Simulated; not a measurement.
Cost and result by functional for the adsorption energy of N on the 1x1 (111) surface of fcc Pd, one in a 2x2 cell, started at the site 'bridge Pd-Pd (span 2.8 Å)', in the program (plane waves, PAW). Single points on the PBE structure, on one kind of machine; costs are rough ratios of the slab run's core time (references not counted) to the cheapest single point. r2SCAN's cost holds its higher cutoff (500 against 420 eV). Differences are taken against r2SCAN for comparison alone: no measured value is at hand, so the table doesn't rank accuracy.

Slab: 17 atoms, 6.8 Å thick at the start under the adsorbate (thin: gaps and levels are the slab's own); k 6x6x1, smearing 0.1 eV, dipole-corrected; 8 atoms held, the rest relaxed; held to the start's symmetry, so lower structures may exist; no spin, no spin-orbit, no U, no dispersion correction. At the end it is bonded to 3 Pd. In PBE it is, or lies within 0.03 eV of, the lowest of the starts that converged. These notes are the PBE run's. Adsorption energies are against ½ N2(g). A negative adsorption energy means that the adsorbate is more stable on the surface than in its reference.

| functional | relative cost | adsorption energy (eV) | less r2SCAN (eV) |
|---|---|---|---|
| RPBE | 1 | 0.70 | 0.45 |
| r2SCAN | 3 | 0.25 | 0.00 |
| PBE (the relaxed run's value) | – | 0.40 | 0.15 |

The values span 0.45 eV, while the single points' costs differ by a factor of roughly 3. Differences are of unrounded values.

The program is a quantum-chemistry and plane-wave code.
